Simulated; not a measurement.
Start of a relaxation of (MgO)18/(GaN)2 rock salt (110) superlattice on MgO (GaN held in this type, which need not be the stable form):

```yaml
crystal:
  lattice:
    - [3.00776, 0.00000, 0.00000]
    - [0.00000, 4.25361, 0.00000]
    - [0.00000, 0.00000, 30.10167]
  atoms:
    - { symbol: Mg, position: [0.00000, 0.00000, 0.00000] }
    - { symbol: O, position: [0.00000, 0.50000, 0.00000] }
    - { symbol: Mg, position: [0.50000, 0.50000, 0.04996] }
    - { symbol: O, position: [0.50000, 0.00000, 0.04996] }
    - { symbol: Mg, position: [0.00000, 0.00000, 0.09992] }
    - { symbol: O, position: [0.00000, 0.50000, 0.09992] }
    - { symbol: Mg, position: [0.50000, 0.50000, 0.14988] }
    - { symbol: O, position: [0.50000, 0.00000, 0.14988] }
    - { symbol: Mg, position: [0.00000, 0.00000, 0.19984] }
    - { symbol: O, position: [0.00000, 0.50000, 0.19984] }
    - { symbol: Mg, position: [0.50000, 0.50000, 0.24980] }
    - { symbol: O, position: [0.50000, 0.00000, 0.24980] }
    - { symbol: Mg, position: [0.00000, 0.00000, 0.29976] }
    - { symbol: O, position: [0.00000, 0.50000, 0.29976] }
    - { symbol: Mg, position: [0.50000, 0.50000, 0.34972] }
    - { symbol: O, position: [0.50000, 0.00000, 0.34972] }
    - { symbol: Mg, position: [0.00000, 0.00000, 0.39968] }
    - { symbol: O, position: [0.00000, 0.50000, 0.39968] }
    - { symbol: Mg, position: [0.50000, 0.50000, 0.44964] }
    - { symbol: O, position: [0.50000, 0.00000, 0.44964] }
    - { symbol: Mg, position: [0.00000, 0.00000, 0.49960] }
    - { symbol: O, position: [0.00000, 0.50000, 0.49960] }
    - { symbol: Mg, position: [0.50000, 0.50000, 0.54956] }
    - { symbol: O, position: [0.50000, 0.00000, 0.54956] }
    - { symbol: Mg, position: [0.00000, 0.00000, 0.59952] }
    - { symbol: O, position: [0.00000, 0.50000, 0.59952] }
    - { symbol: Mg, position: [0.50000, 0.50000, 0.64948] }
    - { symbol: O, position: [0.50000, 0.00000, 0.64948] }
    - { symbol: Mg, position: [0.00000, 0.00000, 0.69944] }
    - { symbol: O, position: [0.00000, 0.50000, 0.69944] }
    - { symbol: Mg, position: [0.50000, 0.50000, 0.74940] }
    - { symbol: O, position: [0.50000, 0.00000, 0.74940] }
    - { symbol: Mg, position: [0.00000, 0.00000, 0.79936] }
    - { symbol: O, position: [0.00000, 0.50000, 0.79936] }
    - { symbol: Mg, position: [0.50000, 0.50000, 0.84932] }
    - { symbol: O, position: [0.50000, 0.00000, 0.84932] }
    - { symbol: Ga, position: [0.00000, 0.00000, 0.89948] }
    - { symbol: N, position: [0.00000, 0.50000, 0.89948] }
    - { symbol: Ga, position: [0.50000, 0.50000, 0.94984] }
    - { symbol: N, position: [0.50000, 0.00000, 0.94984] }
```

Calculation: PBE (plane waves to 420 eV, PAW). Scalar-relativistic, without spin–orbit coupling. Its k-point mesh 8×6×1, Fermi–Dirac width 0.01 eV.

Held fixed: cell quantities a, b, angles; free forces relaxed under 0.02 eV/Å.

### Question
What does it relax into, and how much energy is released?

### Answer
The energy falls by 0.249 eV, and the end has space group Pmmn, which the start had and the run cannot lower.

```yaml
crystal:
  lattice:
    - [3.00776, 0.00000, 0.00000]
    - [0.00000, 4.25361, 0.00000]
    - [0.00000, 0.00000, 30.15888]
  atoms:
    - { symbol: Mg, position: [0.00000, 0.00000, 0.00044] }
    - { symbol: O, position: [0.00000, 0.50000, 0.00113] }
    - { symbol: Mg, position: [0.50000, 0.50000, 0.05084] }
    - { symbol: O, position: [0.50000, 0.00000, 0.05076] }
    - { symbol: Mg, position: [0.00000, 0.00000, 0.10049] }
    - { symbol: O, position: [0.00000, 0.50000, 0.10059] }
    - { symbol: Mg, position: [0.50000, 0.50000, 0.15047] }
    - { symbol: O, position: [0.50000, 0.00000, 0.15043] }
    - { symbol: Mg, position: [0.00000, 0.00000, 0.20028] }
    - { symbol: O, position: [0.00000, 0.50000, 0.20030] }
    - { symbol: Mg, position: [0.50000, 0.50000, 0.25016] }
    - { symbol: O, position: [0.50000, 0.00000, 0.25015] }
    - { symbol: Mg, position: [0.00000, 0.00000, 0.30001] }
    - { symbol: O, position: [0.00000, 0.50000, 0.30002] }
    - { symbol: Mg, position: [0.50000, 0.50000, 0.34987] }
    - { symbol: O, position: [0.50000, 0.00000, 0.34987] }
    - { symbol: Mg, position: [0.00000, 0.00000, 0.39973] }
    - { symbol: O, position: [0.00000, 0.50000, 0.39973] }
    - { symbol: Mg, position: [0.50000, 0.50000, 0.44959] }
    - { symbol: O, position: [0.50000, 0.00000, 0.44959] }
    - { symbol: Mg, position: [0.00000, 0.00000, 0.49945] }
    - { symbol: O, position: [0.00000, 0.50000, 0.49945] }
    - { symbol: Mg, position: [0.50000, 0.50000, 0.54931] }
    - { symbol: O, position: [0.50000, 0.00000, 0.54930] }
    - { symbol: Mg, position: [0.00000, 0.00000, 0.59916] }
    - { symbol: O, position: [0.00000, 0.50000, 0.59917] }
    - { symbol: Mg, position: [0.50000, 0.50000, 0.64904] }
    - { symbol: O, position: [0.50000, 0.00000, 0.64902] }
    - { symbol: Mg, position: [0.00000, 0.00000, 0.69885] }
    - { symbol: O, position: [0.00000, 0.50000, 0.69889] }
    - { symbol: Mg, position: [0.50000, 0.50000, 0.74883] }
    - { symbol: O, position: [0.50000, 0.00000, 0.74873] }
    - { symbol: Mg, position: [0.00000, 0.00000, 0.79848] }
    - { symbol: O, position: [0.00000, 0.50000, 0.79856] }
    - { symbol: Mg, position: [0.50000, 0.50000, 0.84888] }
    - { symbol: O, position: [0.50000, 0.00000, 0.84819] }
    - { symbol: Ga, position: [0.00000, 0.00000, 0.90269] }
    - { symbol: N, position: [0.00000, 0.50000, 0.90138] }
    - { symbol: Ga, position: [0.50000, 0.50000, 0.94663] }
    - { symbol: N, position: [0.50000, 0.00000, 0.94794] }
```
